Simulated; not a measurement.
Starting geometry of a relaxation of a model of amorphous Si₆₄, as a machine-learned potential (CHGNet) and a short ab initio anneal left it, thermal displacements included (the thermostat lags, so the frame can be far hotter than the set 300 K). It is a model cell: composition and starting density were chosen by hand, and all elements were melted together.

```xyz
64
Lattice="11.0553 0.0000 0.0000 0.0000 11.0553 0.0000 0.0000 0.0000 11.0553" Properties=species:S:1:pos:R:3 pbc="T T T"
Si     9.1686     7.5269     5.6683
Si    10.1845     4.7294     9.2680
Si     1.7374    10.9564     9.9578
Si     3.9962     1.9616    10.3120
Si     6.2206     0.0259     2.3082
Si     0.8977    10.9398     6.0821
Si    10.3731     8.4178     9.1327
Si    10.7826     7.2726     4.2100
Si     0.5169     5.2326     5.2375
Si     3.0197     9.9160     6.9105
Si     0.6612    10.0932     0.9358
Si     4.8686     4.8376     1.2710
Si     2.6458     0.5441     4.3757
Si     7.3167     6.3808     4.9421
Si     8.0541     9.3010     9.3396
Si     8.4097     5.7429     2.9864
Si     9.7021     0.4432     1.3294
Si     3.6114     6.2114     7.3317
Si     1.7590     2.5131     3.2874
Si     8.8156     2.0013     4.4634
Si     4.1507     3.7553     8.7006
Si     7.7523     0.0653     0.0006
Si     6.5702     7.4595    10.4071
Si     1.9303     3.3645     8.5530
Si     7.5460    10.9692     7.4721
Si     6.4238    10.2306     4.6810
Si     5.0533     1.9906     2.6879
Si     1.4438     5.6267     8.1697
Si     2.8247     6.5728     9.9808
Si     1.8700     8.0495     3.7549
Si    10.8231     2.9048     1.1327
Si     9.0214     0.7552     8.9715
Si     4.9283     5.5955    10.1117
Si     8.4878     6.9581     0.8045
Si     6.3721     4.0240     2.8003
Si     8.9100     4.5611     0.2217
Si     2.5049     9.9227     2.6049
Si     0.0329    10.6876     8.3470
Si     5.7909     0.7353     9.5826
Si     4.6234     9.4810     1.5440
Si     0.9459     6.0526     0.9910
Si     3.1251     9.2813     9.1128
Si    10.7160     5.2000     2.6994
Si     7.8923     2.7235     6.5613
Si     2.8301     4.6165     4.5078
Si     3.3998     8.0930     5.6072
Si     4.4828     4.2295     6.3835
Si     5.1203     9.5681    10.1380
Si    10.6615     7.8471     0.2413
Si     6.5495     4.2954     5.2516
Si     8.7539    10.9006     3.4874
Si     8.5529     2.6576     2.3178
Si     4.6504     0.2886     5.8826
Si    10.9769     2.9139     4.9312
Si     5.5650     7.8874     4.3853
Si     3.0042     2.8542     1.2459
Si     2.8805     6.2307     2.6273
Si    10.3049     6.5229     7.7028
Si     9.5963     2.9102     8.0358
Si     1.3816     4.0314    10.7136
Si     0.7114     2.1408     7.0544
Si     8.6041     9.8733     5.5765
Si     5.8834     1.5546     7.3518
Si     5.1119     7.2309     1.9662
```

Calculation: PBE, scalar-relativistic without spin-orbit coupling (plane waves to 420 eV, PAW). Sampling: one k-point at (1/4, 1/4, 1/4); Fermi-Dirac width 0.05 eV; no spin polarisation. The cell may change its volume, not its shape.

Cut-offs for bonds: Si-Si 2.70 Å.

Q: What does the relaxation do?

A: The energy falls by 175 meV/atom in 48 steps, and the largest force component goes from 1.93 to 0.023 eV/Å. The calculation finished and met its thresholds. The volume changes by -0.4 %, to 1346.2 Å³ (the energy change holds a step of up to some meV/atom where a fresh plane-wave basis is taken at the new cell). Stress components of up to 1.2 GPa stay. Mean coordination at one set of cut-offs (metal atoms count anions alone where O, N, F or Cl are present): Si 3.81 to 4.06. A later run seeded with moments lost them.

Q: How do the atoms move (Å, apart from the cell's own change and a common shift)?

A: 
```tsv
atom	dx	dy	dz
Si43	1.66	-1.77	-0.38
Si36	-1.76	1.18	-1.11
Si60	-1.45	0.44	-0.24
Si52	-0.13	1.12	0.36
Si2	-0.98	0.47	-0.23
Si19	0.02	-0.14	1.08
Si28	-0.52	-0.10	-0.89
Si22	0.73	0.41	-0.55
Si34	-0.91	-0.02	0.36
Si41	0.45	0.24	-0.81
Si32	0.61	0.42	-0.41
Si23	0.53	0.63	-0.21
Si57	-0.50	-0.61	-0.28
Si25	0.74	-0.20	-0.17
Si63	0.43	-0.57	0.17
Si13	0.69	0.06	-0.08
Si24	-0.58	0.33	0.17
Si59	-0.22	0.40	-0.51
Si49	0.33	0.28	0.48
Si15	0.58	0.21	-0.06
Si7	0.41	0.22	0.38
Si31	-0.55	0.15	0.13
Si35	-0.38	-0.22	0.33
Si38	0.49	-0.03	0.22
Si3	0.48	0.05	0.22
Si58	-0.05	0.47	0.22
Si29	0.33	0.27	-0.29
Si18	-0.51	0.10	0.02
Si44	-0.43	-0.07	-0.26
Si54	-0.28	-0.09	0.41
Si16	0.34	0.35	0.06
Si26	-0.21	-0.44	0.03
Si21	-0.41	-0.20	0.15
Si53	0.10	-0.38	0.22
Si51	-0.15	0.23	-0.36
Si39	0.30	0.02	0.32
Si61	-0.05	-0.31	0.29
Si12	-0.29	0.14	0.28
Si46	-0.06	-0.40	-0.12
Si56	0.40	-0.12	0.03
Si33	-0.12	-0.37	0.14
Si62	-0.07	-0.06	-0.40
Si47	-0.28	0.15	0.26
Si17	0.35	0.20	-0.05
Si11	0.32	0.22	0.11
Si30	0.05	-0.35	-0.18
Si50	-0.29	0.15	0.22
Si6	0.09	-0.31	0.19
Si27	-0.20	-0.27	0.16
Si8	-0.04	-0.34	-0.13
Si5	0.02	-0.22	0.29
Si9	0.06	-0.26	-0.18
Si64	0.29	0.00	0.14
Si10	0.03	-0.32	-0.01
Si55	-0.09	-0.30	0.05
Si4	-0.11	-0.27	-0.05
Si1	0.15	0.13	0.15
Si42	0.17	-0.15	0.09
Si45	0.03	-0.19	0.14
Si48	0.19	0.03	0.12
Si20	-0.13	0.10	-0.12
Si37	0.14	-0.04	0.12
Si14	0.12	0.04	0.09
Si40	0.09	-0.08	-0.07
```
